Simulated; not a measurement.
```xyz
64
Lattice="11.4871 0.0000 0.0000 0.0000 11.4856 0.0000 0.0000 0.0000 11.4871" Properties=species:S:1:pos:R:3 pbc="T T T"
Ga     5.7434    -0.0006    -0.0020
Ga     8.6150     2.8726    -0.0004
Ga     8.6156    -0.0007     2.8715
Ga    -0.0003    -0.0007     0.0003
Ga     2.8698     2.8721     0.0001
Ga     5.7439     5.7459     0.0014
Al     8.6159     8.6157     0.0005
Ga     2.8719    -0.0006     2.8738
Ga     5.7456     2.8721     2.8717
Ga     8.6138     5.7429     2.8733
Ga     5.7439    -0.0012     5.7432
Ga     8.6155     2.8721     5.7416
Ga     8.6133    -0.0006     8.6152
Ga     0.0016     5.7429    -0.0016
Ga     2.8732     8.6112    -0.0003
Ga     0.0004     2.8726     2.8722
Ga     2.8715     5.7459     2.8704
Ga     5.7422     8.6112     2.8721
Ga     0.0020    -0.0006     5.7437
Ga     2.8721     2.8721     5.7439
Al     5.7430     5.7414     5.7441
Ga     8.6150     8.6112     5.7449
Ga     2.8714    -0.0012     8.6157
Ga     5.7433     2.8721     8.6150
Ga     8.6167     5.7459     8.6156
Al    -0.0005     8.6157     2.8713
Ga    -0.0014     5.7459     5.7433
Ga     2.8702     8.6141     5.7420
Ga    -0.0001     2.8721     8.6173
Al     2.8723     5.7414     8.6148
Ga     5.7451     8.6141     8.6169
Ga     0.0003     8.6112     8.6140
As     7.1793     1.4352     1.4352
As    10.0512     4.3093     1.4359
As    10.0519     1.4352     4.3078
As     1.4360     1.4352     1.4366
As     4.3077     4.3080     1.4359
As     7.1840     7.1826     1.4325
As    10.0512    10.0419     1.4359
As     4.3084     1.4362     4.3076
As     7.1759     4.3118     4.3113
As    10.0546     7.1826     4.3031
As     7.1796     1.4362     7.1787
As    10.0512     4.3080     7.1794
As    10.0505     1.4352    10.0511
As     1.4313     7.1826     1.4392
As     4.3077    10.0490     1.4359
As     1.4360     4.3096     4.3077
As     4.3110     7.1744     4.3123
As     7.1795    10.0475     4.3076
As     1.4358     1.4362     7.1802
As     4.3077     4.3151     7.1794
As     7.1749     7.1744     7.1761
As    10.0512    10.0490     7.1794
As     4.3070     1.4362    10.0513
As     7.1794     4.3096    10.0512
As    10.0479     7.1826    10.0558
As     1.4323    10.0453     4.3041
As     1.4405     7.1744     7.1828
As     4.3077    10.0477     7.1794
As     1.4395     4.3118    10.0476
As     4.3043     7.1744    10.0466
As     7.1830    10.0453    10.0548
As     1.4358    10.0475    10.0513
```

The mixing enthalpy is taken against the end members in the zinc blende type, relaxed in the same cell and mesh.

Calculation: PBE (plane waves to 420 eV, PAW). Scalar-relativistic, without spin–orbit coupling; PBE gaps are too small against experiment. Its k-point mesh 2×2×2 shifted by 0.5, 0.5, 0.5, Fermi–Dirac width 0.01 eV.

Q: Give the composition and order of this alloy cell, and its volume, bond lengths, mixing enthalpy and gap.

A: A 64-atom cell of (Al,Ga)As started in the zinc blende structure, site fractions Al 0.125, Ga 0.875, short-range order -0.05 among the nearest mixed sites of the first mixed sublattice (0 is random, a negative value favours unlike neighbours), space group P-42_1m at the end, an ordered arrangement that its symmetry holds.
| Quantity | Value |
|---|---|
| volume per atom | 23.68 Å³ |
| As–Ga bonds (within 1.22 times the sum of covalent radii) | 2.488 Å on average, from 2.487 to 2.491 (112) |
| Al–As bonds (within 1.22 times the sum of covalent radii) | 2.481 Å on average, from 2.480 to 2.481 (16) |
| mixing enthalpy per site of the mixed sublattice | 3 meV |
| departure of the mean lattice parameter from Vegard's line | under 0.15 %, inside the noise of the relaxations |
| PBE gap over the mesh and listed points off it | 0.35 eV |
